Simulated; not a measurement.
Take MoN in the rock salt structure (space group Fm-3m, No. 225; a = 4.3370 Å; a model cell, its experimental status unchecked; relaxed with 0.1 eV smearing) as the base. Axes: x, y, z lie along the cube axes.

Computed with PBE, no spin-orbit coupling.

Before the change:

Shortest interatomic distance: 2.169 Å
Pressure: 0.0 GPa

Modification: biaxial strain +1.88 %, plane normal [001], relaxed out of plane (Cartesian); in-plane vectors clamped, the third vector and the atoms free.

Q: Estimate the effect on the shortest interatomic distance.

A: The shortest interatomic distance falls by 0.027 Å (2.169 Å → 2.142 Å).

Q: What does the calculation give for the pressure after the change?

A: The pressure (mean of the normal stresses, compression positive) goes from zero to -6.9 GPa.

Q: What does the calculation give for the energy relative to the base after the change?

A: The energy grows by 13 meV/atom.

No phonon test of stability was made. The final runs are not spin-polarised. An odd electron count without spin: MoN.
